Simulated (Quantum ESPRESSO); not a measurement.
Input and output of a self-consistent single point for La2SeO2 (P-3m1, 5 atoms in the cell) (Quantum ESPRESSO)

Method: PBEsol, GBRV 1.5 ultrasoft (PBESOL) pseudopotentials (plane waves; Quantum ESPRESSO).

Input as run:

```fortran
&CONTROL
    calculation = 'scf',
    prefix = 'La2SeO2',
    outdir = './out',
    pseudo_dir = './',
    tprnfor = .true.,
    tstress = .true.,
/
&SYSTEM
    ibrav = 0,
    nat = 5,
    ntyp = 3,
    ecutwfc = 40,
    ecutrho = 200,
    occupations = 'fixed',
    nbnd = 28,
/
&ELECTRONS
    conv_thr = 1.0e-11,
    mixing_beta = 0.3,
/
ATOMIC_SPECIES
La   138.9055  la_pbesol_v1.uspp.F.UPF
Se    78.9710  se_pbesol_v1.uspp.F.UPF
O     15.9990  o_pbesol_v1.2.uspp.F.UPF
ATOMIC_POSITIONS {crystal}
La    0.6666666667    0.3333333333    0.7115800000
La    0.3333333333    0.6666666667    0.2884200000
Se    0.0000000000    0.0000000000    0.0000000000
O     0.6666666667    0.3333333333    0.3759600000
O     0.3333333333    0.6666666667    0.6240400000
K_POINTS {automatic}
8 8 4  0 0 0
CELL_PARAMETERS {angstrom}
   4.0873002119     0.0000000000     0.0000000000
  -2.0436501060     3.5397058164     0.0000000000
   0.0000000000     0.0000000000     7.1638400000
```

Log, with long lists cut:

```
     Message from routine setup:
     using ibrav=0 with symmetry is DISCOURAGED, use correct ibrav instead
     G-vector sticks info
     --------------------
     sticks:   dense  smooth     PW     G-vecs:    dense   smooth      PW
     Sum         823     661    199                33415    24007    3851

     bravais-lattice index     =            0
     lattice parameter (alat)  =       7.7239  a.u.
     unit-cell volume          =     699.4331 (a.u.)^3
     number of atoms/cell      =            5
     number of atomic types    =            3
     number of electrons       =        40.00
     number of Kohn-Sham states=           28
     kinetic-energy cutoff     =      40.0000  Ry
     charge density cutoff     =     200.0000  Ry
     scf convergence threshold =      1.0E-11
     mixing beta               =       0.3000
     number of iterations used =            8  plain     mixing
     Exchange-correlation= SLA  PW   PSX  PSC
                           (   1   4  10   8   0   0   0)

     crystal axes: (cart. coord. in units of alat)
               a(1) = (   1.000000   0.000000   0.000000 )
               a(2) = (  -0.500000   0.866025   0.000000 )
               a(3) = (   0.000000   0.000000   1.752707 )

     reciprocal axes: (cart. coord. in units 2 pi/alat)
               b(1) = (  1.000000  0.577350 -0.000000 )
               b(2) = (  0.000000  1.154701  0.000000 )
               b(3) = (  0.000000 -0.000000  0.570546 )

     ./la_pbesol_v1.uspp.F.UPF
     Pseudo is Ultrasoft + core correction, Zval = 11.0
     Using radial grid of  995 points,  8 beta functions with:
     Q(r) pseudized with  8 coefficients,  rinner =    1.700   1.700   1.700
                                                       1.700   1.700   1.700
                                                       1.700

     ./se_pbesol_v1.uspp.F.UPF
     Pseudo is Ultrasoft + core correction, Zval =  6.0
     Using radial grid of  877 points,  6 beta functions with:
     Q(r) pseudized with  8 coefficients,  rinner =    1.300   1.300   1.300
                                                       1.300   1.300

     ./o_pbesol_v1.2.uspp.F.UPF
     Pseudo is Ultrasoft + core correction, Zval =  6.0
     Using radial grid of  737 points,  5 beta functions with:
     Q(r) pseudized with  8 coefficients,  rinner =    0.900   0.900   0.900
                                                       0.900   0.900

     atomic species   valence    mass     pseudopotential
     La               11.00   138.90550     La( 1.00)
     Se                6.00    78.97100     Se( 1.00)
     O                 6.00    15.99900     O ( 1.00)

     12 Sym. Ops., with inversion, found

   Cartesian axes

     site n.     atom                  positions (alat units)
         1        La     tau(   1) = (   0.5000000   0.2886751   1.2471913  )
         2        La     tau(   2) = (  -0.0000000   0.5773503   0.5055158  )
         3        Se     tau(   3) = (   0.0000000   0.0000000   0.0000000  )
         4        O      tau(   4) = (   0.5000000   0.2886751   0.6589478  )
         5        O      tau(   5) = (  -0.0000000   0.5773503   1.0937593  )

     number of k points=    35
                       cart. coord. in units 2pi/alat
        k(    1) = (   0.0000000   0.0000000   0.0000000), wk =   0.0078125
        k(    2) = (   0.0000000   0.0000000   0.1426365), wk =   0.0156250
        k(    3) = (   0.0000000   0.0000000  -0.2852730), wk =   0.0078125
   [... 32 lines left out ...]

     Dense  grid:    33415 G-vectors     FFT dimensions: (  36,  36,  64)

     Smooth grid:    24007 G-vectors     FFT dimensions: (  32,  32,  60)

     Initial potential from superposition of free atoms

     starting charge      39.9412, renormalised to      40.0000

     negative rho (up, down):  1.505E-01 0.000E+00

     Self-consistent Calculation

     iteration #  1     ecut=    40.00 Ry     beta= 0.30
     Davidson diagonalization with overlap
     ethr =  1.00E-02,  avg # of iterations =  2.0

     negative rho (up, down):  1.473E-01 0.000E+00

     total energy              =    -312.69242576 Ry
     estimated scf accuracy    <       1.41955045 Ry

     iteration #  2     ecut=    40.00 Ry     beta= 0.30
     Davidson diagonalization with overlap
     ethr =  3.55E-03,  avg # of iterations =  2.1

     negative rho (up, down):  1.390E-01 0.000E+00

     total energy              =    -312.98150114 Ry
     estimated scf accuracy    <       0.05023355 Ry

     iteration #  3     ecut=    40.00 Ry     beta= 0.30
     Davidson diagonalization with overlap
     ethr =  1.26E-04,  avg # of iterations =  4.5

     negative rho (up, down):  1.189E-01 0.000E+00

     total energy              =    -312.97438863 Ry
     estimated scf accuracy    <       0.06188335 Ry

   [... 14 blocks of this kind left out ...]

     iteration # 18     ecut=    40.00 Ry     beta= 0.30
     Davidson diagonalization with overlap
     ethr =  1.00E-13,  avg # of iterations =  6.4

     negative rho (up, down):  1.100E-01 0.000E+00

     total energy              =    -312.99466853 Ry
     estimated scf accuracy    <          3.9E-11 Ry

     iteration # 19     ecut=    40.00 Ry     beta= 0.30
     Davidson diagonalization with overlap
     ethr =  1.00E-13,  avg # of iterations =  3.5

     negative rho (up, down):  1.100E-01 0.000E+00

     End of self-consistent calculation

          k = 0.0000 0.0000 0.0000 (  3009 PWs)   bands (ev):

   -21.9306 -21.7954  -8.5354  -7.4564  -5.4630  -5.4630  -5.2997  -5.2997
    -5.2638  -4.9716  -1.6407   5.8836   5.8836   6.1142   6.1142   6.1396
     6.3874   8.4543   8.9827   8.9827  11.4284  12.8021  12.8021  12.8766
    13.1735  13.1737  13.3778  13.3896

          k = 0.0000 0.0000 0.1426 (  2985 PWs)   bands (ev):

   -21.9272 -21.7989  -8.5202  -7.4602  -5.4803  -5.4617  -5.4617  -5.3009
    -5.3009  -4.7289  -1.6979   5.8142   5.8142   6.0641   6.1709   6.1709
     6.7113   8.1045   9.0376   9.0376  11.6174  12.7307  12.8769  12.8769
    13.1454  13.1456  13.3576  13.3840

   [... 33 blocks of this kind left out ...]

     highest occupied, lowest unoccupied level (ev):     9.0946   11.4284

!    total energy              =    -312.99466853 Ry
     estimated scf accuracy    <          2.8E-13 Ry

     The total energy is the sum of the following terms:
     one-electron contribution =     -42.22732021 Ry
     hartree contribution      =      43.94821210 Ry
     xc contribution           =    -141.85536380 Ry
     ewald contribution        =    -172.86019662 Ry

     convergence has been achieved in  19 iterations

     negative rho (up, down):  1.100E-01 0.000E+00

     Forces acting on atoms (cartesian axes, Ry/au):

     atom    1 type  1   force =     0.00000000    0.00000000   -0.00259770
     atom    2 type  1   force =     0.00000000    0.00000000    0.00259770
     atom    3 type  2   force =     0.00000000   -0.00000000    0.00000000
     atom    4 type  3   force =     0.00000000    0.00000000    0.00095365
     atom    5 type  3   force =     0.00000000    0.00000000   -0.00095365

     Total force =     0.003913     Total SCF correction =     0.000001

     negative rho (up, down):  1.100E-01 0.000E+00
          total   stress  (Ry/bohr**3)                   (kbar)     P=      -27.01
  -0.00018117  -0.00000000   0.00000000          -26.65       -0.00        0.00
  -0.00000000  -0.00018117   0.00000000           -0.00      -26.65        0.00
   0.00000000   0.00000000  -0.00018853            0.00        0.00      -27.73

   JOB DONE.
```

The run converged in 19 iterations.

The starting cell comes from a database of computed structures (which also holds hypothetical and non-ambient phases and stackings), without a prior relaxation at this level.

Cost on one core of a shared machine: roughly 2 min.
